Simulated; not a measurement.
Band offset of BeSe/ZnS (001) on ZnS by the potential line-up, from a (001) superlattice of 16 double layers of BeSe and 4 of ZnS (both in the zinc blende type), in-plane lattice that of ZnS; the cell holds Be16Se16Zn4S4; its two interfaces are unlike, and offsets are their mean. Offsets are the edge of ZnS less that of BeSe.

Values marked by level come from PBE (plane waves to 420 eV, PAW); HSE06 (plane waves to 420 eV, PAW). Geometries and values that name no level are of the first. No spin–orbit coupling; PBE gaps are too small against experiment. Its k-point mesh 6×6×1, Fermi–Dirac width 0.01 eV. HSE06 ran on meshes of its own (5×5×4); its edges and gaps are taken over the mesh and over extra points off it, mostly where PBE has its edges.

```json
[
 {"quantity (eV)": "valence edge over the bulk's mean potential (HSE06)", "BeSe": "1.072", "ZnS": "1.463"},
 {"quantity (eV)": "conduction edge over the same (HSE06)", "BeSe": "4.081", "ZnS": "4.689"}
]
```

In the superlattice the mean electrostatic potential energy in ZnS lies -1.011 eV against that in BeSe (PBE).

**Question.** Work out the offsets and the type of alignment.

**Answer.** Valence: 1.463 − (1.072) + (-1.011) = -0.620 eV. Conduction: 4.689 − (4.081) + (-1.011) = -0.403 eV. The junction is type II (staggered).
